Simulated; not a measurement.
Band offset of GaN/Al0.625Ga0.375N (001) on GaN by the potential line-up, from a (001) superlattice of 6 double layers of GaN and 6 of Al0.625Ga0.375N (both in the zinc blende type), in-plane lattice that of GaN; the cell holds Ga33N48Al15 (GaN held in this type, which need not be the stable form; the alloy is one fixed pattern in a 16-atom cell, repeated, and so ordered). Offsets are the edge of Al0.625Ga0.375N less that of GaN.

Levels used, each named beside its values: PBE (plane waves to 420 eV, PAW); HSE06 (plane waves to 420 eV, PAW). Geometries and values that name no level are of the first. No spin–orbit coupling; PBE gaps are too small against experiment. Its k-point mesh 4×4×1, Fermi–Dirac width 0.01 eV. HSE06 ran on meshes of its own (6×6×5, 3×3×4); its edges and gaps are taken over the mesh and over extra points off it, mostly where PBE has its edges.

| quantity (eV) | GaN | Al0.625Ga0.375N |
|---|---|---|
| valence edge over the bulk's mean potential (HSE06) | 3.290 | 2.771 |
| conduction edge over the same (HSE06) | 6.040 | 6.793 |

In the superlattice the mean electrostatic potential energy in Al0.625Ga0.375N lies +0.094 eV against that in GaN (PBE).

Question: Work out the offsets and the type of alignment.

Answer: Valence: 2.771 − (3.290) + (+0.094) = -0.425 eV. Conduction: 6.793 − (6.040) + (+0.094) = +0.847 eV. The junction is type I (straddling).
